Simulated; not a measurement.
## What uniaxial strain ε_yy = −2.01 % does to WC

Consider WC (space group P-6m2, No. 187; a = 2.9225 Å, c = 2.8462 Å; relaxed with 0.1 eV smearing). Axes: x lies along a and z along c of the hexagonal cell.

It is then changed as follows: the cell is compressed by 2.01 % along y with no lateral relaxation, atoms relaxed at fixed cell.

All numbers come from Kohn–Sham DFT with the PBE functional, run with PAW and 420 eV plane waves, spin-orbit coupling left out. Γ-centred 23×23×20 mesh, Fermi–Dirac width 0.1 eV.

The volume per atom falls by 0.212 Å³ (10.53 Å³ → 10.31 Å³) and the space group changes from P-6m2 (No. 187) to Amm2 (No. 38). The shortest interatomic distance drops by 2.0 pm to 218.7 pm and the energy increases by 9.6 meV/atom. The pressure (mean of the normal stresses, compression positive) goes from zero to 7.8 GPa and the band gap remains zero. The stress (xx, yy, zz, yz, xz, xy; compression positive) is (5.0, 14.9, 3.6, 0.0, 0.0, 0.0) GPa.

Final structure:

```yaml
crystal:
  lattice:
    - [2.92246, 0.00000, 0.00000]
    - [-1.46123, 2.48005, 0.00000]
    - [0.00000, 0.00000, 2.84619]
  atoms:
    - { symbol: W, position: [0.00072, 0.00145, 0.00000] }
    - { symbol: C, position: [0.66594, 0.33189, 0.50000] }
```

Whether these cells are dynamically stable was not tested. The final runs are not spin-polarised.
